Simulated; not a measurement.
Starting structure for Cl on the 1x1 (111) surface of fcc Pt, one in a 2x1 cell, started at the site 'hollow Pt-Pt-Pt over Pt at depth 2.3 Å'.

```xyz
9
Lattice="5.6144 0.0000 0.0000 -1.4036 2.4311 0.0000 0.0000 0.0000 26.0000" Properties=species:S:1:pos:R:3 pbc="T T T"
Pt     0.0000     1.6207     9.5649
Pt     2.8072     1.6207     9.5649
Pt     1.4036     0.8104    11.8668
Pt     4.2108     0.8104    11.8668
Pt     0.0000     0.0000    14.1332
Pt     2.8072     0.0000    14.1332
Pt     0.0000     1.6207    16.4351
Pt     2.8072     1.6207    16.4351
Cl     1.4036     2.4311    18.2551
```

Calculation: PBE (plane waves to 420 eV, PAW).

Slab: 9 atoms, 6.9 Å thick at the start under the adsorbate (thin: gaps and levels are the slab's own); k 6x12x1, smearing 0.1 eV, dipole-corrected; 4 atoms held, the rest relaxed; symmetry of the start imposed; no spin, no spin-orbit, no U, no dispersion correction. Held atoms (counted from 1): 1, 2, 3, 4.

### Question
Which atoms move most when this structure relaxes, how far, and what energy is gained?

### Answer
the energy falls by 0.58 eV. At the end it is bonded to Pt. In PBE it is, or lies within 0.03 eV of, the lowest of the starts that converged. Moves over a fifth of the largest (Å, atoms counted from 1):

```
atom     Δx     Δy    Δz
----  -----  -----  ----
Cl9   -1.36  -0.78  0.55
```

Path of the relaxation:

```
step  E − E_final (eV)  largest force component (eV/Å)
----  ----------------  ------------------------------
1                0.579                           1.704
2                0.405                           0.688
4                0.232                           0.441
5                0.166                           0.398
6                0.106                           0.443
7                0.048                           0.161
9                0.003                           0.035
10               0.000                           0.028
```
